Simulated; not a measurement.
Base system: BP in the zinc blende structure (space group F-43m, No. 216; a = 4.5202 Å). Axes: x, y, z lie along the cube axes.

Structures relaxed with PBEsol, no spin-orbit coupling.

Base:

Simulated powder pattern, Cu Kα1, λ = 1.54056 Å (kinematic, ideal powder, no thermal factors, no anomalous dispersion; the 8 strongest lines at most, above 2 %, up to 2θ = 90°):

```csv
2θ (°),I/Imax (%),hkl
34.33,100,(111)
39.85,25,(200)
57.63,43,(220)
68.83,35,(311)
72.36,5.8,(222)
85.94,7.1,(400)
```

The change: the cell is compressed by 1.18 % along x with no lateral relaxation; the atoms relax in the strained cell.

After the change:

Simulated powder pattern, Cu Kα1, λ = 1.54056 Å (kinematic, ideal powder, no thermal factors, no anomalous dispersion; the 8 strongest lines at most, above 2 %, up to 2θ = 90°):

```
2θ (°)  d (Å)  I/Imax (%)    hkl
------  -----  ----------  -----
34.48   2.599         100  (111)
39.85   2.260          17  (020)
40.35   2.233         8.1  (200)
57.63   1.598          14  (022)
58.01   1.589          28  (220)
68.92   1.361          23  (131)
69.60   1.350          11  (311)
72.69   1.300         5.8  (222)
```

The indices refer to the base's conventional cell; one index is shown for lines that coincide. The space group is now I-4m2 (No. 119).

No phonon test of stability was made.
